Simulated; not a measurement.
Take SnS$_{2}$ in the CdI2 type structure (space group P-3m1, No. 164; a = 3.669 Å, c = 5.806 Å; layered, stacked along the Cartesian z axis) as the base. Axes: x lies along a and z along c of the hexagonal cell.

The values are results of PBE-D3(BJ)/PAW, no SOC, not measurements.

Perturbation: the cell is compressed by 3.01 % along y with no lateral relaxation; the atoms relax in the strained cell.

Task: Predict the stress tensor and what it implies for the stiffness.

Result: Stress of the strained cell less that of the base (GPa, compression positive):
```
   1.12    0.00    0.00
   0.00    4.13    0.09
   0.00    0.09    0.43
```

Then −Δσ_ii/ε with ε = -0.0301 gives secant stiffness values (nonlinear terms included at this strain): C22 ≈ 137 GPa, C12 ≈ 37 GPa and C23 ≈ 14 GPa.

As a check, the harmonic strain energy −½ V₀ Δσ:ε is 8.7 meV/atom; the computed energy rise is 8.5 meV/atom.

Whether these cells are dynamically stable was not tested.
